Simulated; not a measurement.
## Effect of P → S on InP

Consider InP in the zinc blende structure (space group F-43m, No. 216; a = 5.9595 Å).

Modification: S takes the place of P on all its sites; the structure is relaxed again.

The values are results of PBE (plane waves to 420 eV, PAW, no SOC), not measurements. Settings: 13×13×13 k-points, 0.05 eV Fermi–Dirac smearing, for the changed cell.

```csv
quantity,base,changed,shift
density,4.58 g/cm³,3.88 g/cm³,-0.70 g/cm³
lattice parameter a,5.960 Å,6.314 Å,+0.3549 Å
space group,F-43m (No. 216),F-43m (No. 216),–
band gap,0.44 eV,zero,–
```

Final structure:

```
InS
1.0
    0.00000     3.15723     3.15723
    3.15723     0.00000     3.15723
    3.15723     3.15723     0.00000
S In
1 1
Direct
  0.25000   0.25000   0.25000
  0.00000   0.00000   0.00000
```

Stability against distortions was not tested. As relaxed here, InS is a hypothetical phase, not in the database extracts checked. The final runs are not spin-polarised. An odd electron count without spin: InS.

The program is a code for electronic structure.
